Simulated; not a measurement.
The reference is Cs$_{3}$Bi (space group Fm-3m, No. 225; a = 9.511 Å; a model cell, its experimental status unchecked). Axes: x, y, z lie along the cube axes.

(Cell as relaxed with PBE.)

Levels (PAW): PBE (420 eV, no spin-orbit coupling); r2SCAN (500 eV, no spin-orbit coupling).

Each level relaxes its own structure.

| base | PBE | r2SCAN |
|---|---|---|
| volume per atom | 53.77 Å³ | 51.38 Å³ |
| lattice parameter a | 951.1 pm | 936.8 pm |
| band gap | 0.21 eV | 0.81 eV |

One thing is altered: strain tensor (xx, yy, zz, yz, xz, xy) = (−0.99, −0.99, +1.09, −0.45, +1.02, −0.30) %, atoms relaxed at fixed cell.

| quantity | PBE | r2SCAN |
|---|---|---|
| band gap | 0.22 eV | 0.82 eV |
| smallest direct gap | 0.56 eV | 1.20 eV |
| energy relative to the base (free energy F) | +0.9 meV/atom | +1.1 meV/atom |
| stress (xx, yy, zz, yz, xz, xy; compression positive) | (0.10, 0.10, 0.05, 0.07, -0.16, 0.04) GPa | (0.13, 0.13, 0.07, 0.09, -0.21, 0.05) GPa |

PBE's band gap lies 0.60 eV below r2SCAN's; PBE's smallest direct gap lies 0.64 eV below r2SCAN's. Neither level is exact; r2SCAN is the comparison here, not a measurement.

Spin-orbit coupling, missing from the scalar runs, can matter with Bi. Whether these cells are dynamically stable was not tested.
